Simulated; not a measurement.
## SnTe, response to strain

Consider SnTe in the rock salt structure (space group Fm-3m, No. 225; a = 6.289 Å). Axes: x, y, z lie along the cube axes.

Strains are applied to the cell; under biaxial strain the out-of-plane vector relaxes. The strained cells keep inversion symmetry (R-3m), which holds the atoms at their centrosymmetric sites, so the polar off-centring that SnTe can show at low temperature is left out.

Level of theory: PBEsol/PAW, without spin-orbit coupling.

Notes on the quantities. pressure: mean of the normal stresses, compression positive; energy relative to the base: free energy F.

```json
[
 {"case": "base", "pressure": "0.0 GPa", "shortest interatomic distance": "3.145 Å", "energy relative to the base": "0 meV/atom"},
 {"case": "biaxial strain −2.50 %, plane normal [111], relaxed out of plane", "pressure": "1.1 GPa", "shortest interatomic distance": "___", "energy relative to the base": "+8.3 meV/atom"},
 {"case": "biaxial strain −2.08 %, plane normal [111], relaxed out of plane", "pressure": "0.9 GPa", "shortest interatomic distance": "___", "energy relative to the base": "___"},
 {"case": "biaxial strain −1.67 %, plane normal [111], relaxed out of plane", "pressure": "0.8 GPa", "shortest interatomic distance": "3.128 Å", "energy relative to the base": "+3.7 meV/atom"},
 {"case": "biaxial strain −1.25 %, plane normal [111], relaxed out of plane", "pressure": "0.6 GPa", "shortest interatomic distance": "3.132 Å", "energy relative to the base": "+2.1 meV/atom"},
 {"case": "biaxial strain −0.83 %, plane normal [111], relaxed out of plane", "pressure": "0.4 GPa", "shortest interatomic distance": "3.136 Å", "energy relative to the base": "+0.9 meV/atom"},
 {"case": "biaxial strain +0.83 %, plane normal [111], relaxed out of plane", "pressure": "-0.4 GPa", "shortest interatomic distance": "3.153 Å", "energy relative to the base": "+0.9 meV/atom"},
 {"case": "biaxial strain +1.25 %, plane normal [111], relaxed out of plane", "pressure": "___", "shortest interatomic distance": "3.157 Å", "energy relative to the base": "+2.1 meV/atom"},
 {"case": "biaxial strain +1.67 %, plane normal [111], relaxed out of plane", "pressure": "-0.7 GPa", "shortest interatomic distance": "3.162 Å", "energy relative to the base": "+3.7 meV/atom"},
 {"case": "biaxial strain +2.08 %, plane normal [111], relaxed out of plane", "pressure": "-0.9 GPa", "shortest interatomic distance": "3.166 Å", "energy relative to the base": "+5.6 meV/atom"}
]
```

**Question.** Some entries are withheld; estimate them.

**Answer.** 
- biaxial strain −2.50 %, plane normal [111], relaxed out of plane, shortest interatomic distance: 3.122 Å
- biaxial strain −2.08 %, plane normal [111], relaxed out of plane, shortest interatomic distance: 3.125 Å
- biaxial strain −2.08 %, plane normal [111], relaxed out of plane, energy relative to the base: +5.8 meV/atom
- biaxial strain +1.25 %, plane normal [111], relaxed out of plane, pressure: -0.6 GPa

No phonon test of stability was made. All final runs are without spin polarisation.
